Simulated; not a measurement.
Results of PBE (PAW) for AlB2-type ZrB₂.

Run with plane-wave cutoff 520 eV, 24×24×18 k mesh (along the axes of the cell as run), Fermi–Dirac smearing 0.082 eV (set by the program), scalar-relativistic PAW data made under PBE.

Cell (measured lattice):

Space group P6/mmm (No. 191); a = 3.1650 Å, b = 3.1650 Å, c = 3.5200 Å, α = 90.00°, β = 90.00°, γ = 120.00°

```json
[
 {"atom": "Zr", "site": "1a", "symmetry": "6/mmm", "x": "0.0000", "y": "0.0000", "z": "0.0000"},
 {"atom": "B", "site": "2d", "symmetry": "-6m2", "x": "0.3333", "y": "0.6667", "z": "0.5000"}
]
```

Problem. Estimate the Young modulus, elastic constant C66, elastic constant C11, elastic constant C44, elastic constant C12, elastic constant C13 and elastic constant C33 that the calculation returns.

Solution. 
* **Young modulus**: 541 GPa
* **elastic constant C66**: 259 GPa
* **elastic constant C11**: 577 GPa
* **elastic constant C44**: 259 GPa
* **elastic constant C12**: 59.6 GPa
* **elastic constant C13**: 129 GPa
* **elastic constant C33**: 449 GPa

Measured, for comparison: elastic constant C11 568 GPa, elastic constant C12 57 GPa, elastic constant C13 121 GPa, elastic constant C33 441 GPa (room temperature, no zero-point or thermal correction; as tabulated in Zhang et al. (2020), arXiv:1911.03307). Computed (rounded) less measured: elastic constant C11 +2 %, elastic constant C12 +5 %, elastic constant C13 +7 %, elastic constant C33 +2 %. The cell is held at the measured lattice, so the usual shrinkage of a static lattice plays no part here. Under PBE this cell is compressed by 2.0 GPa in the plane and 3.2 GPa along c, which as a rule raises the elastic constants.

Note: the cell isn't this level's own, so it is under some stress, which shifts stiffness and frequencies.

Elastic constants are with the ions relaxed.

Static lattice: no zero-point or thermal effects.

The program is a first-principles code.
